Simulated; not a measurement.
Starting structure for a cell of 60 Å² of the (100) surface of silicon (2x1 dimers with OH on every atom; a constructed slab, bottom: monofluoride dimers), relaxed from a rattled start.

```
CELL_PARAMETERS angstrom
      7.73575     0.00000     0.00000
      0.00000     7.73575     0.00000
      0.00000     0.00000    32.50000
ATOMIC_POSITIONS crystal
  Si 0.34134 0.00000 0.35055
  Si 0.34134 0.50000 0.35055
  Si 0.65985 0.00000 0.35043
  Si 0.65985 0.50000 0.35043
  Si 0.25000 0.25000 0.38689
  Si 0.25000 0.75000 0.38689
  Si 0.75000 0.25000 0.38689
  Si 0.75000 0.75000 0.38689
  Si 0.00000 0.25000 0.42896
  Si 0.00000 0.75000 0.42896
  Si 0.50000 0.25000 0.42896
  Si 0.50000 0.75000 0.42896
  Si 0.99603 0.00000 0.47099
  Si 0.99603 0.50000 0.47099
  Si 0.50362 0.00000 0.47116
  Si 0.50362 0.50000 0.47116
  Si 0.25399 0.00576 0.51130
  Si 0.24486 0.50473 0.51003
  Si 0.75496 0.99307 0.51664
  Si 0.74914 0.49193 0.51475
  Si 0.24864 0.25176 0.55034
  Si 0.24113 0.75129 0.55113
  Si 0.75202 0.25491 0.55572
  Si 0.75214 0.75792 0.55780
  Si 0.00502 0.25486 0.59798
  Si 0.01605 0.74777 0.59532
  Si 0.48804 0.24712 0.59832
  Si 0.49000 0.73946 0.59529
  Si 0.09764 0.00439 0.63395
  Si 0.09192 0.50288 0.63566
  Si 0.41084 0.00166 0.63436
  Si 0.40350 0.50682 0.63104
  F  0.27521 0.00000 0.30326
  F  0.27521 0.50000 0.30326
  F  0.72366 0.00000 0.30296
  F  0.72366 0.50000 0.30296
  O  0.03159 0.99928 0.68279
  O  0.02118 0.49876 0.68516
  H  0.11261 0.00009 0.70304
  H  0.11543 0.49332 0.70516
  O  0.46346 0.99015 0.68124
  O  0.45759 0.51647 0.68350
  H  0.56700 0.00381 0.69115
  H  0.57181 0.49775 0.69326
```

Level of theory: PBE (plane waves to 420 eV, PAW).

Set-up: 44 atoms, 13.1 Å thick at the start with caps and adatoms (thin: gaps and levels are the slab's own); mesh 3x3x1; 0.01 eV smearing; dipole correction on; 20 atoms held, the rest relaxed; no symmetry held; no spin, no spin-orbit, no U. Held atoms (counted from 1): 1, 2, 3, 4, 5, 6, 7, 8, 9, 10, 11, 12, 13, 14, 15, 16, 33, 34, 35, 36.

**Question.** Which atoms move most when this structure relaxes, how far, and what energy is gained?

**Answer.** the energy falls by 1.27 eV. Moves over a fifth of the largest (Å, atoms counted from 1):

```tsv
atom	Δx	Δy	Δz
H40	-0.60	0.66	-0.14
H39	-0.58	0.60	-0.07
H43	0.18	-0.20	-0.04
H44	0.14	-0.15	-0.11
O37	-0.20	-0.12	0.00
O38	-0.12	-0.11	-0.08
```

Path of the relaxation:

| step | E − E_final (eV) | largest force component (eV/Å) |
|---|---|---|
| 1 | 1.272 | 6.191 |
| 5 | 0.049 | 0.182 |
| 9 | 0.046 | 0.039 |
| 15 | 0.038 | 0.230 |
| 20 | 0.010 | 0.096 |
| 24 | 0.002 | 0.062 |
| 29 | 0.000 | 0.033 |
| 33 | 0.000 | 0.014 |
